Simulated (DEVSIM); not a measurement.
Structure: TiN/La2O3/SiO2/n-Si capacitor, at 250 K.

```csv
layer (left to right),material,thickness (nm),Nd (cm⁻³)
1,La2O3,13.0,-
2,SiO2,1.20,-
3,Si,3900,2.2e16
```

Metal gate on the left, work function 4.7 eV. Fixed charge at the semiconductor interface -1.7e11 cm⁻² (in units of +e); no interface traps.

This is a model device: material constants are rounded textbook-type values typed into the input, and sizes, dopings and lifetimes were drawn at random. Values at 300 K; Nc and Nv go as T^1.5, mobilities as T to minus their exponent, the gap by Varshni's rule with the affinity fixed.

```tsv
parameter	La2O3	SiO2	Si
gap (eV)	5.8	9	1.124
affinity (eV)	1.8	0.9	4.05
permittivity	27	3.9	11.7
Nc (cm⁻³)	-	-	2.86e19
Nv (cm⁻³)	-	-	3.1e19
Varshni α (eV/K)	-	-	0.000473
Varshni β (K)	-	-	636
```

DEVSIM, 1D Poisson equation in equilibrium, Boltzmann statistics, complete ionisation; no quantum confinement or tunnelling. Metal contacts follow the ideal Schottky-Mott rule: no Fermi-level pinning, no interface dipoles.

The substrate doping was swept, all else fixed.

```tsv
substrate doping (cm^-3)	minimum of the low-frequency capacitance (μF/cm²)	threshold voltage (band bending 2φF) (V)	flat-band voltage (V)
1.1e15	0.0126	-0.26	0.46
2.2e15	(withheld)	(withheld)	0.48
4.4e15	0.0235	-0.31	0.49
1.1e16	0.0365	-0.34	0.51
2.2e16	0.0488	-0.38	0.53
4.4e16	0.0669	-0.43	0.54
```

Q: What belongs in the gaps?

A: 
- 2.2e15, minimum of the low-frequency capacitance (μF/cm²): 0.0171
- 2.2e15, threshold voltage (band bending 2φF) (V): -0.28
